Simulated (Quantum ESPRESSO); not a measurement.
# Input and output of a self-consistent single point for Co2NiSe4 (C2/m, 7 atoms in the cell) (Quantum ESPRESSO)

Computed with LDA (PZ), PSlibrary PAW (LDA) pseudopotentials (plane waves; Quantum ESPRESSO).

Input as run:

```fortran
&CONTROL
   calculation = 'scf',
   prefix = 'Co2NiSe4',
   outdir = './tmp',
   pseudo_dir = './',
   tprnfor = .true.,
   tstress = .true.,
/
&SYSTEM
   ibrav = 0,
   nat = 7,
   ntyp = 3,
   ecutwfc = 55,
   ecutrho = 330,
   occupations = 'smearing',
   smearing = 'marzari-vanderbilt',
   degauss = 0.0073499,
   nspin = 2,
   starting_magnetization(2) = 0.200,
/
&ELECTRONS
   conv_thr = 1e-10,
   mixing_beta = 0.3,
/
ATOMIC_SPECIES
Co    58.9332  Co.pz-n-kjpaw_psl.1.0.0.UPF
Ni    58.6934  Ni.pz-n-kjpaw_psl.1.0.0.UPF
Se    78.9710  Se.pz-n-kjpaw_psl.1.0.0.UPF
ATOMIC_POSITIONS {angstrom}
Co    2.354616000    0.000000000    1.472191707
Co    6.887438000    0.000000000    3.869190293
Ni    0.000000000    0.000000000    0.000000000
Se    0.205307185    0.000000000    2.459706411
Se    9.036746815    0.000000000    2.881675589
Se    4.370143417    0.000000000    0.136525724
Se    4.871910583    0.000000000    5.204856276
K_POINTS {automatic}
7 7 5  0 0 0
CELL_PARAMETERS {angstrom}
   6.112910000    -1.771945000     0.000000000
   6.112910000     1.771945000     0.000000000
  -2.983766000     0.000000000     5.341382000
```

Output (repeated stretches shortened):

```
     file Co.pz-n-kjpaw_psl.1.0.0.UPF: wavefunction(s)  4S 3D renormalized
     file Ni.pz-n-kjpaw_psl.1.0.0.UPF: wavefunction(s)  4S 3D renormalized
     file Se.pz-n-kjpaw_psl.1.0.0.UPF: wavefunction(s)  4S renormalized
     Message from routine setup:
     using ibrav=0 with symmetry is DISCOURAGED, use correct ibrav instead
     G-vector sticks info
     --------------------
     sticks:   dense  smooth     PW     G-vecs:    dense   smooth      PW
     Sum        2033    1357    415                79101    43079    7413

     bravais-lattice index     =            0
     lattice parameter (alat)  =      12.0273  a.u.
     unit-cell volume          =     780.8695 (a.u.)^3
     number of atoms/cell      =            7
     number of atomic types    =            3
     number of electrons       =        52.00
     number of Kohn-Sham states=           31
     kinetic-energy cutoff     =      55.0000  Ry
     charge density cutoff     =     330.0000  Ry
     scf convergence threshold =      1.0E-10
     mixing beta               =       0.3000
     number of iterations used =            8  plain     mixing
     Exchange-correlation= SLA  PZ   NOGX NOGC
                           (   1   1   0   0   0   0   0)

     crystal axes: (cart. coord. in units of alat)
               a(1) = (   0.960463  -0.278409   0.000000 )
               a(2) = (   0.960463   0.278409   0.000000 )
               a(3) = (  -0.468810   0.000000   0.839240 )

     reciprocal axes: (cart. coord. in units 2 pi/alat)
               b(1) = (  0.520582 -1.795921  0.290804 )
               b(2) = (  0.520582  1.795921  0.290804 )
               b(3) = ( -0.000000  0.000000  1.191554 )

     ./Co.pz-n-kjpaw_psl.1.0.0.UPF
     Pseudo is Projector augmented-wave + core cor, Zval =  9.0
     Shape of augmentation charge: PSQ
     Using radial grid of 1193 points,  6 beta functions with:
     Q(r) pseudized with 0 coefficients

     ./Ni.pz-n-kjpaw_psl.1.0.0.UPF
     Pseudo is Projector augmented-wave + core cor, Zval = 10.0
     Shape of augmentation charge: PSQ
     Using radial grid of 1195 points,  6 beta functions with:
     Q(r) pseudized with 0 coefficients

     ./Se.pz-n-kjpaw_psl.1.0.0.UPF
     Pseudo is Projector augmented-wave + core cor, Zval =  6.0
     Shape of augmentation charge: PSQ
     Using radial grid of 1211 points,  4 beta functions with:
     Q(r) pseudized with 0 coefficients

     atomic species   valence    mass     pseudopotential
     Co                9.00    58.93320     Co( 1.00)
     Ni               10.00    58.69340     Ni( 1.00)
     Se                6.00    78.97100     Se( 1.00)

     Starting magnetic structure
     atomic species   magnetization
     Co              0.000
     Ni              0.200
     Se              0.000

      4 Sym. Ops., with inversion, found

   Cartesian axes

     site n.     atom                  positions (alat units)
         1        Co     tau(   1) = (   0.3699581   0.0000000   0.2313113  )
         2        Co     tau(   2) = (   1.0821568   0.0000000   0.6079286  )
         3        Ni     tau(   3) = (   0.0000000   0.0000000   0.0000000  )
         4        Se     tau(   4) = (   0.0322579   0.0000000   0.3864700  )
         5        Se     tau(   5) = (   1.4198570   0.0000000   0.4527699  )
         6        Se     tau(   6) = (   0.6866386   0.0000000   0.0214510  )
         7        Se     tau(   7) = (   0.7654764   0.0000000   0.8177890  )

     number of k points=    72  Marzari-Vanderbilt smearing, width (Ry)=  0.0073
                       cart. coord. in units 2pi/alat
        k(    1) = (   0.0000000   0.0000000   0.0000000), wk =   0.0040816
        k(    2) = (   0.0000000   0.0000000   0.2383109), wk =   0.0081633
        k(    3) = (   0.0000000   0.0000000   0.4766217), wk =   0.0081633
   [... 69 lines left out ...]

     Dense  grid:    79101 G-vectors     FFT dimensions: (  72,  72,  72)

     Smooth grid:    43079 G-vectors     FFT dimensions: (  60,  60,  60)

     Initial potential from superposition of free atoms

     starting charge      51.9991, renormalised to      52.0000

     Self-consistent Calculation

     iteration #  1     ecut=    55.00 Ry     beta= 0.30
     Davidson diagonalization with overlap
     ethr =  1.00E-02,  avg # of iterations =  2.0

     total energy              =   -1226.08577107 Ry
     estimated scf accuracy    <       3.05000571 Ry

     total magnetization       =     0.35 Bohr mag/cell
     absolute magnetization    =     0.39 Bohr mag/cell

     iteration #  2     ecut=    55.00 Ry     beta= 0.30
     Davidson diagonalization with overlap
     ethr =  5.87E-03,  avg # of iterations =  2.9

     total energy              =   -1226.43803884 Ry
     estimated scf accuracy    <      10.28983838 Ry

     total magnetization       =     0.38 Bohr mag/cell
     absolute magnetization    =     0.45 Bohr mag/cell

     iteration #  3     ecut=    55.00 Ry     beta= 0.30
     Davidson diagonalization with overlap
     ethr =  5.87E-03,  avg # of iterations =  2.0

     total energy              =   -1226.42650118 Ry
     estimated scf accuracy    <      23.77335688 Ry

     total magnetization       =     1.34 Bohr mag/cell
     absolute magnetization    =     1.89 Bohr mag/cell

   [... 18 blocks of this kind left out ...]

     iteration # 22     ecut=    55.00 Ry     beta= 0.30
     Davidson diagonalization with overlap
     ethr =  1.34E-12,  avg # of iterations =  2.2

     total energy              =   -1227.27556765 Ry
     estimated scf accuracy    <          1.8E-10 Ry

     total magnetization       =    -0.00 Bohr mag/cell
     absolute magnetization    =     0.00 Bohr mag/cell

     iteration # 23     ecut=    55.00 Ry     beta= 0.30
     Davidson diagonalization with overlap
     ethr =  3.55E-13,  avg # of iterations =  2.2

     Magnetic moment per site  (integrated on atomic sphere of radius R)
     atom   1 (R=0.151)  charge=  7.3539  magn=  0.0000
     atom   2 (R=0.151)  charge=  7.3539  magn=  0.0000
     atom   3 (R=0.160)  charge=  8.6389  magn=  0.0000
     atom   4 (R=0.151)  charge=  3.2560  magn= -0.0000
     atom   5 (R=0.151)  charge=  3.2560  magn= -0.0000
     atom   6 (R=0.151)  charge=  3.2431  magn= -0.0000
     atom   7 (R=0.151)  charge=  3.2431  magn= -0.0000

     End of self-consistent calculation

     Number of k-points >= 100: set verbosity='high' to print the bands.

     the Fermi energy is     9.4507 ev

!    total energy              =   -1227.27556765 Ry
     estimated scf accuracy    <          2.2E-11 Ry
     smearing contrib. (-TS)   =       0.00012691 Ry
     internal energy E=F+TS    =   -1227.27569456 Ry

     The total energy is F=E-TS. E is the sum of the following terms:
     one-electron contribution =     -61.48799073 Ry
     hartree contribution      =      83.94209893 Ry
     xc contribution           =    -131.24677744 Ry
     ewald contribution        =    -221.03350753 Ry
     one-center paw contrib.   =    -897.44951778 Ry

     total magnetization       =     0.00 Bohr mag/cell
     absolute magnetization    =     0.00 Bohr mag/cell

     convergence has been achieved in  23 iterations

     Forces acting on atoms (cartesian axes, Ry/au):

     atom    1 type  1   force =    -0.00618869    0.00000000    0.00284003
     atom    2 type  1   force =     0.00618869    0.00000000   -0.00284003
     atom    3 type  2   force =     0.00000000    0.00000000    0.00000000
     atom    4 type  3   force =     0.00449511    0.00000000   -0.00022553
     atom    5 type  3   force =    -0.00449511    0.00000000    0.00022553
     atom    6 type  3   force =    -0.00240639    0.00000000   -0.00470471
     atom    7 type  3   force =     0.00240639    0.00000000    0.00470471

     Total force =     0.013751     Total SCF correction =     0.000003

          total   stress  (Ry/bohr**3)                   (kbar)     P=      -77.25
  -0.00059539   0.00000000  -0.00005292          -87.58        0.00       -7.78
   0.00000000  -0.00047508  -0.00000000            0.00      -69.89       -0.00
  -0.00005292   0.00000000  -0.00050483           -7.78        0.00      -74.26

   JOB DONE.
```

The run converged in 23 iterations.

The starting cell comes from a database of computed structures (which also holds hypothetical and non-ambient phases and stackings), without a prior relaxation at this level. The starting moments vanished: the run ended non-magnetic, which need not be the lowest state. With a pressure of about -8 GPa the cell is away from its equilibrium volume at this level. The off-diagonal (shear) stress shouldn't be relied on: shear stresses from PAW runs like this one have a known fault.

Cost on one core of a shared machine: roughly 20 min.
